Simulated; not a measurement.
A computed series for GaN: pressure series

Consider GaN in the zinc blende structure (space group F-43m, No. 216).

```
CELL_PARAMETERS angstrom
      0.00000     2.24914     2.24914
      2.24914     0.00000     2.24914
      2.24914     2.24914     0.00000
ATOMIC_POSITIONS crystal
  N  0.75000 0.75000 0.75000
  Ga 0.00000 0.00000 0.00000
```

Cell and atoms are relaxed at each pressure.

The values are results of PBEsol (PAW; 420 eV plane waves; scalar-relativistic without spin-orbit coupling), earlier PAW set, not measurements.

Notes on the quantities. hole mass: degenerate bands, along [100]; enthalpy: H = E + PV relative to the base's energy.

```json
[
 {"variant": "base", "hole mass": "0.16, 0.86, 0.86 mₑ (at Γ)", "band gap": "1.70 eV", "volume per atom": "11.38 Å³", "enthalpy": "–"},
 {"variant": "pressure −2 GPa", "hole mass": "0.15, 0.87, 0.87 mₑ (at Γ)", "band gap": "1.64 eV", "volume per atom": "11.50 Å³", "enthalpy": "-0.14 eV/atom"},
 {"variant": "pressure −1 GPa", "hole mass": "0.16, 0.87, 0.87 mₑ (at Γ)", "band gap": "1.67 eV", "volume per atom": "11.44 Å³", "enthalpy": "-0.07 eV/atom"},
 {"variant": "pressure 1.8 GPa", "hole mass": "0.16, 0.86, 0.86 mₑ (at Γ)", "band gap": "1.76 eV", "volume per atom": "11.27 Å³", "enthalpy": "+0.13 eV/atom"},
 {"variant": "pressure 4.2 GPa", "hole mass": "(withheld)", "band gap": "1.84 eV", "volume per atom": "11.14 Å³", "enthalpy": "+0.30 eV/atom"},
 {"variant": "pressure 9 GPa", "hole mass": "0.18, 0.84, 0.84 mₑ (at Γ)", "band gap": "1.98 eV", "volume per atom": "10.89 Å³", "enthalpy": "+0.62 eV/atom"},
 {"variant": "pressure 18 GPa", "hole mass": "0.20, 0.82, 0.82 mₑ (at Γ)", "band gap": "(withheld)", "volume per atom": "10.50 Å³", "enthalpy": "+1.23 eV/atom"},
 {"variant": "pressure 30 GPa", "hole mass": "–", "band gap": "2.48 eV", "volume per atom": "(withheld)", "enthalpy": "+2.00 eV/atom"},
 {"variant": "pressure 45 GPa", "hole mass": "0.24, 0.78, 0.78 mₑ (at Γ)", "band gap": "2.76 eV", "volume per atom": "9.63 Å³", "enthalpy": "+2.92 eV/atom"},
 {"variant": "pressure 60 GPa", "hole mass": "0.26, 0.76, 0.76 mₑ (at Γ)", "band gap": "2.99 eV", "volume per atom": "9.27 Å³", "enthalpy": "+3.80 eV/atom"}
]
```

Complete the table.


- pressure 4.2 GPa, hole mass: 0.17, 0.85, 0.85 mₑ (at Γ)
- pressure 18 GPa, band gap: 2.21 eV
- pressure 30 GPa, volume per atom: 10.07 Å³

Load acts through the strain it causes; cell and atoms are relaxed under it. Effective masses come from finite differences of ±0.01 Å⁻¹. Stability against distortions was not tested. Tetrahedral semiconductors of this kind turn to denser phases somewhere between about 1 and 50 GPa; those were not computed, so compressed cells here can lie past the real transition. This is not the structure that GaN has at room temperature and ambient pressure.
